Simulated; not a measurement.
For V2GeC (P6_3/mmc), PBEsol, DFPT electron-phonon coupling, linearised Boltzmann equation run with an electronic-structure code gives a transport coupling λ_tr = 0.527 and a Drude plasma energy ħω_p = 3.98 eV along z (a = (2.97, 0.00, 0.00) Å; b = (-1.48, 2.57, 0.00) Å; c = (0.00, 0.00, 12.07) Å).

Question: Estimate the resistivity at 300 K from the high-temperature formula ρ = 2π λ_tr k_B T / (ħ ε₀ ω_p²), and say how the full Boltzmann solution compares.

Answer: The scattering rate is 1/τ = 2π λ_tr k_B T/ħ = 1.30e14 s⁻¹ and ω_p = 6.05e15 s⁻¹, so ρ ≈ 40.2 μΩ·cm. The Boltzmann solution gives 29.6 μΩ·cm, 0.74 times the estimate; it lies lower because k_BT is not large against the phonon energies and the solution lets the distribution adjust.

A metal at this level (no band gap). Only scattering by harmonic phonons is included (no impurities, grain boundaries, electron-electron scattering or thermal expansion). Spin-orbit coupling is left out. Halving the electron mesh (32x32x8) moves the resistivity by up to 1 % at 300 K, the coupling by up to 3 %. Smearing 0.20 eV; phonons on a 5x5x2 q mesh, which this run doesn't test.

Computed structure with no diffraction record at hand here (it may be known, metastable or hypothetical): V2GeC (P6_3/mmc). Treated as nonmagnetic (a ferromagnetic start lost its moment, other orders weren't tried): V2GeC (P6_3/mmc).
